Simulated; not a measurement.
Consider OsSb₂ (space group Pnnm, No. 58; a = 5.9546 Å, b = 6.6881 Å, c = 3.2045 Å).

Method: PBEsol, PAW, cutoff 420 eV, no SOC.

Before the change:

```
Quantity                       Result
----------------------------  -------
Gap between the host's bands  0.33 eV
```

It is then changed as follows: 0.638 electrons added to each cell, a density of 5.0×10^21 cm⁻³, with a uniform compensating background at fixed cell and a 300 K Fermi–Dirac width.

Question: Estimate the effect on the Fermi level from band edge.

Answer: The Fermi level relative to the doped band's edge (positive inside the band; to 0.05 eV) comes out as +0.55 eV.

Question: How does this affect the gap between the host's bands?

Answer: The gap between the host's bands increases by 0.13 eV to 0.46 eV.

Charged cell with a jellium background: band edges are those of the host's band count, energies are not comparable with the neutral cell, and many-body gap narrowing is missing. Spin-orbit coupling, missing from the scalar runs, can matter with Os and Sb. No phonon test of stability was made.
